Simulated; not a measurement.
# Worked sum: formation energy of the neutral 3 O_N + V_Al in AlN (wurtzite, P6₃mc)

Subject: the formation energy of the neutral 3 O_N + V_Al in AlN (wurtzite, P6₃mc). Reaction: 63 AlN (wurtzite) + 3/2 O2 (gas) → cell A + N2 (gas).

A: a supercell of 128 sites of AlN (wurtzite, P6₃mc) with one empty Al site amid 3 O and 1 N; three times O on a N site (3 Al at 1.83–1.85 Å); the closest two of these centres are 2.2 Å apart, the farthest 3.6 Å; spin state with PBE: run without spin.

Setting: static, neutral cells (PAW) whose structures rest at the PBE level. The program runs with its default PAW set. Other levels take these structures. The lattices are those relaxed with PBE, so at other levels the solids can be strained. Larger cells are relaxed from a start prepared with the learned potential CHGNet till forces fall under 0.03 eV/Å, which some starts already meet. A dispersion term (D3(BJ), or D4 for r2SCAN) was computed beside these levels and is taken off wherever the name lacks it. Mesh and cell size may move defect energies by 0.1 eV or more. The value holds for the reservoirs listed; other chemical potentials shift it. Cell A has symmetry P3m1 within 0.02 Å and got no random move, so less symmetric positions, which may lie lower, weren't tried.

Total energies of the cells in eV, at zero smearing width. They compare only within one column; the weights balance every element.

```json
[
 {"cell": "A: AlN:3 O_N + V_Al", "atoms": "127", "weight": "+1", "r2SCAN": "-59431.00379"},
 {"cell": "AlN (wurtzite)", "atoms": "128", "weight": "−63/64", "r2SCAN": "-59422.59832"},
 {"cell": "N2 (gas)", "atoms": "2", "weight": "+1", "r2SCAN": "-769.61785"},
 {"cell": "O2 (gas)", "atoms": "2", "weight": "−3/2", "r2SCAN": "-1131.96020"}
]
```

r2SCAN: (-59431.00379) − 63/64 × (-59422.59832) + (-769.61785) − 3/2 × (-1131.96020) = -8.561 eV.

What follows from the r2SCAN value: The value above is the N-rich limit, with N2 (gas) as reservoir. The host forms with -1.63 eV/atom at this level, so before it gives way to its other element Δμ(N) can go down to -1.63 × 2 = -3.26 eV (other compounds may narrow the range). The defect releases 2 N, so the N-poor limit is -8.56 + 2 × (-3.26) = -15.08 eV. Both values keep O2 gas as the reservoir of O, under which AlN would turn into Al2O3. Their negative sign thus reflects the drive to oxidise AlN, and doesn't show that the defect forms freely in AlN at equilibrium with Al2O3.
